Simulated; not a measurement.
rock-salt PbS: the defect H interstitial

These are PBE, PAW (plane waves to 420 eV) values and carry that method's errors. A supercell of 64 sites (2×2×2 repeats of a cell of 8 atoms) was used; the energies come from a 2×2×2 shifted sampling of its zone. Site at the start: void with 4Pb4S nearest. Energies of charged states are corrected for periodic images (point charge plus alignment at distant sites). Dielectric constants: PBE linear response of the host. Host gap at this level: 0.49 eV. These values are not converged in cell size to better than tenths of an eV.  Spin–orbit coupling is left out, which matters for these heavy elements. Each state is the lowest found from its start.

Formation energies E_f are given with the Fermi level at the valence-band maximum. Chemical conditions: S-rich (Δμ(H) = -0.15 eV, bounded by H2S molecule; only phases computed here count, gases as isolated molecules at 0 K). Reference phases: H: H2 molecule in a box.

The name describes the start; the neighbours show where the atoms ended.

Charges with a result: +1, 0, −1. Others weren't obtained, and one of them could lie lower, also by skipping a charge.

| charge | moment (μB) | point group | largest move off a lattice site (Å) | neighbours of the last H atom of the defect at the end (Å) | image correction with alignment (eV) | E_f, S-rich (eV) |
|---|---|---|---|---|---|---|
| +1 | not spin-polarised | near D2h | 0.44 | S 1.69, S 1.69, Pb 2.51, Pb 2.52 | 0.03 | 0.98 |
| 0† | quenched | – | 0.35 | S 1.38, Pb 2.55, Pb 2.55, S 2.57, Pb 3.41, Pb 3.45 | 0.00 | 1.80 |
| −1† | not spin-polarised | – | 0.35 | S 1.39, Pb 2.55, Pb 2.55, S 2.59, Pb 3.42, Pb 3.42 | -0.02 | – |

† Not settled in this cell, so no level is given: charge 0: a level filled in part, carriers not clearly localised, level within 0.1 eV of a band edge or past it; charge −1: a level filled in part, carriers not clearly localised, level within 0.1 eV of a band edge or past it.

Point groups are those of the whole cell at tolerances of 0.03 and 0.1 Å ("near" where only the looser one holds); none is given for unsettled states.

Starting moments that weren't kept: charge 0 began with 1 μB and ended with 0.0.

Not the lowest form: the same atoms on another site or from another start ended lower, by 0.27 eV at charge +1.

Flagged in the runs: a strain field that reaches the edge of the cell.
